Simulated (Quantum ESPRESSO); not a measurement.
A self-consistent single point of ZnGa2O4 (Fd-3m, 14 atoms in the cell) with Quantum ESPRESSO.

Method of the run: LDA (PW92)+U, PseudoDojo standard norm-conserving (LDA) pseudopotentials (plane waves; Quantum ESPRESSO).

```yaml
crystal:
  lattice:
    - [0.00000, 4.25461, 4.25461]
    - [4.25461, 0.00000, 4.25461]
    - [4.25461, 4.25461, 0.00000]
  atoms:
    - { symbol: Zn, position: [0.50000, 0.50000, 0.50000] }
    - { symbol: Zn, position: [0.75000, 0.75000, 0.75000] }
    - { symbol: Ga, position: [0.12500, 0.12500, 0.62500] }
    - { symbol: Ga, position: [0.12500, 0.62500, 0.12500] }
    - { symbol: Ga, position: [0.12500, 0.12500, 0.12500] }
    - { symbol: Ga, position: [0.62500, 0.12500, 0.12500] }
    - { symbol: O, position: [0.88651, 0.34047, 0.88651] }
    - { symbol: O, position: [0.36349, 0.36349, 0.36349] }
    - { symbol: O, position: [0.34047, 0.88651, 0.88651] }
    - { symbol: O, position: [0.36349, 0.36349, 0.90953] }
    - { symbol: O, position: [0.88651, 0.88651, 0.34047] }
    - { symbol: O, position: [0.90953, 0.36349, 0.36349] }
    - { symbol: O, position: [0.88651, 0.88651, 0.88651] }
    - { symbol: O, position: [0.36349, 0.90953, 0.36349] }
```

Reference input (self-consistent single point, DFT, LDA (PW92), plane waves, PseudoDojo standard norm-conserving (LDA) pseudopotentials): ecutwfc = 85 Ry; occupations = smearing; smearing = gaussian; degauss = 0.00147 Ry; potentials = {Zn: Zn.upf, Ga: Ga.upf, O: O.upf}; K_POINTS = automatic 6 6 6 0 0 0; conv_thr = 1e-10 Ry; mixing_beta = 0.3. This run's input differs from it in these lines:

```diff
@@ -46,2 +46,4 @@
 6 6 6  0 0 0
+HUBBARD {ortho-atomic}
+U Zn-3d 4
```

Log, with long lists cut:

```
     Self-consistent Calculation

     iteration #  1     ecut=    85.00 Ry     beta= 0.30

     =================== HUBBARD OCCUPATIONS ===================
     ------------------------ ATOM    1 ------------------------
     Tr[ns(  1)] =   9.97743
     eigenvalues:
       0.997  0.997  0.997  0.999  0.999
     ------------------------ ATOM    2 ------------------------
     Tr[ns(  2)] =   9.97743
     eigenvalues:
       0.997  0.997  0.997  0.999  0.999

     Number of occupied Hubbard levels =   19.9549

     total energy              =   -1710.93273452 Ry
     estimated scf accuracy    <       2.77701739 Ry

     iteration #  2     ecut=    85.00 Ry     beta= 0.30

     total energy              =   -1711.33069997 Ry
     estimated scf accuracy    <       0.12426948 Ry

     iteration #  3     ecut=    85.00 Ry     beta= 0.30

     total energy              =   -1711.32928103 Ry
     estimated scf accuracy    <       0.03784837 Ry

   [... 8 blocks of this kind left out ...]

     iteration # 12     ecut=    85.00 Ry     beta= 0.30

     total energy              =   -1711.33108385 Ry
     estimated scf accuracy    <          3.2E-09 Ry

     iteration # 13     ecut=    85.00 Ry     beta= 0.30
     End of self-consistent calculation

     =================== HUBBARD OCCUPATIONS ===================
     ------------------------ ATOM    1 ------------------------
     Tr[ns(  1)] =   9.98203
     eigenvalues:
       0.997  0.997  0.997  0.999  0.999
     ------------------------ ATOM    2 ------------------------
     Tr[ns(  2)] =   9.98203
     eigenvalues:
       0.997  0.997  0.997  0.999  0.999

     Number of occupied Hubbard levels =   19.9641

     the Fermi energy is    10.2242 ev

!    total energy              =   -1711.33108385 Ry
     estimated scf accuracy    <          2.9E-11 Ry
     smearing contrib. (-TS)   =      -0.00000000 Ry
     internal energy E=F+TS    =   -1711.33108385 Ry

     Hubbard energy            =       0.00527020 Ry

     convergence has been achieved in  13 iterations

   [... lines left out ...]

     Total force =     0.039148     Total SCF correction =     0.000003

          total   stress  (Ry/bohr**3)                   (kbar)     P=     -163.52
  -0.00111158  -0.00000000  -0.00000000         -163.52       -0.00       -0.00
  -0.00000000  -0.00111158  -0.00000000           -0.00     -163.52       -0.00
  -0.00000000  -0.00000000  -0.00111158           -0.00       -0.00     -163.52

   JOB DONE.
```

The run converged in 13 iterations. Against the reference run the pressure goes from -16.54 to -16.35 GPa, the largest force goes from 0.304 to 0.356 eV/Å and the gap on the mesh goes from 2.138 to 2.224 eV.

The starting cell comes from a database of computed structures (which also holds hypothetical and non-ambient phases and stackings), without a prior relaxation at this level. Its lattice was rescaled by a random factor within 2.5 % of one. Spin polarisation is off. The U value is a test value. With a pressure of about -16 GPa the cell is away from its equilibrium volume at this level.

Cost on one core of a shared machine: roughly 8 min.
